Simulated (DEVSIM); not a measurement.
Device: W/ZrO2/SiO2/p-Si capacitor, at 250 K.

| layer (left to right) | material | thickness (nm) | Na (cm⁻³) |
|---|---|---|---|
| 1 | ZrO2 | 21.0 | - |
| 2 | SiO2 | 0.670 | - |
| 3 | Si | 1000 | 3e17 |

Metal gate on the left, work function 4.6 eV. Fixed charge at the semiconductor interface 0 cm⁻² (in units of +e); no interface traps.

The device is made up for the run: typed textbook-type constants, with dimensions and the other settings drawn at random. Values at 300 K; Nc and Nv go as T^1.5, mobilities as T to minus their exponent, the gap by Varshni's rule with the affinity fixed.

```
parameter         ZrO2  SiO2        Si
----------------  ----  ----  --------
gap (eV)           5.7     9     1.124
affinity (eV)      2.6   0.9      4.05
permittivity        25   3.9      11.7
Nc (cm⁻³)            -     -   2.86e19
Nv (cm⁻³)            -     -    3.1e19
Varshni α (eV/K)     -     -  0.000473
Varshni β (K)        -     -       636
```

DEVSIM, 1D Poisson equation in equilibrium, Boltzmann statistics, complete ionisation; no quantum confinement or tunnelling. Metal contacts follow the ideal Schottky-Mott rule: no Fermi-level pinning, no interface dipoles.

Question: Tabulate band edges, carrier densities and field at 0.3 V on the gate.

Answer: Energies count from the Fermi level of the right contact; mesh points crowd at the junctions.

```csv
x (μm),Ec (eV),Ev (eV),n (cm⁻³),p (cm⁻³),field (V/cm)
0.000,1.700,-4.000,< 1e2,< 1e2,100000
0.001306,1.713,-3.987,< 1e2,< 1e2,100000
0.004076,1.742,-3.958,< 1e2,< 1e2,100000
0.009449,1.796,-3.904,< 1e2,< 1e2,100000
0.01707,1.874,-3.826,< 1e2,< 1e2,100000
0.01976,1.902,-3.798,< 1e2,< 1e2,100000
0.02100,3.615,-5.385,< 1e2,< 1e2,400000
0.02171,0.509,-0.627,1.2e9,5300000,220000
0.02322,0.541,-0.595,2.7e8,2.4e7,210000
0.02640,0.606,-0.530,1.3e7,4.8e8,200000
0.03378,0.738,-0.398,29000,2.2e11,160000
0.05839,0.997,-0.140,< 1e2,3.6e16,50000
0.1030,1.042,-0.094,< 1e2,3.0e17,140
0.2000,1.042,-0.094,< 1e2,3.0e17,≈ 0
0.5383,1.042,-0.094,< 1e2,3.0e17,≈ 0
0.8003,1.042,-0.094,< 1e2,3.0e17,≈ 0
0.9206,1.042,-0.094,< 1e2,3.0e17,≈ 0
0.9774,1.042,-0.094,< 1e2,3.0e17,≈ 0
1.007,1.042,-0.094,< 1e2,3.0e17,≈ 0
1.016,1.042,-0.094,< 1e2,3.0e17,≈ 0
1.020,1.042,-0.094,< 1e2,3.0e17,≈ 0
1.022,1.042,-0.094,< 1e2,3.0e17,≈ 0
```
